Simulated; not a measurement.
The reference is CdTe in the zinc blende structure (space group F-43m, No. 216; a = 6.6180 Å).

Structures relaxed with plane-wave PAW DFT at the PBE level (unnamed code 420 eV), scalar-relativistic without spin-orbit coupling.

Base:

Simulated powder pattern, Cu Kα1, λ = 1.54056 Å (kinematic, ideal powder, no thermal factors, no anomalous dispersion; the 10 strongest lines at most, above 2 %, up to 2θ = 90°):

| 2θ (°) | I/Imax (%) | hkl |
|---|---|---|
| 23.26 | 100 | (111) |
| 38.44 | 80 | (220) |
| 45.41 | 49 | (311) |
| 55.49 | 13 | (400) |
| 60.97 | 20 | (331) |
| 69.53 | 27 | (422) |
| 74.43 | 15 | (333) |
| 82.36 | 8.4 | (440) |
| 87.04 | 15 | (531) |

Perturbation: the cell is scaled by 1.0200 in all directions; the atoms relax in the strained cell.

After the change:

Simulated powder pattern, Cu Kα1, λ = 1.54056 Å (kinematic, ideal powder, no thermal factors, no anomalous dispersion; the 10 strongest lines at most, above 2 %, up to 2θ = 90°):

```
2θ (°)  I/Imax (%)    hkl
------  ----------  -----
22.80          100  (111)
37.66           81  (220)
44.48           50  (311)
54.31           14  (400)
59.65           20  (331)
67.98           27  (422)
72.73           15  (333)
80.41          8.5  (440)
84.92           15  (531)
```

The indices refer to the base's conventional cell; one index is shown for lines that coincide.

No phonon test of stability was made.
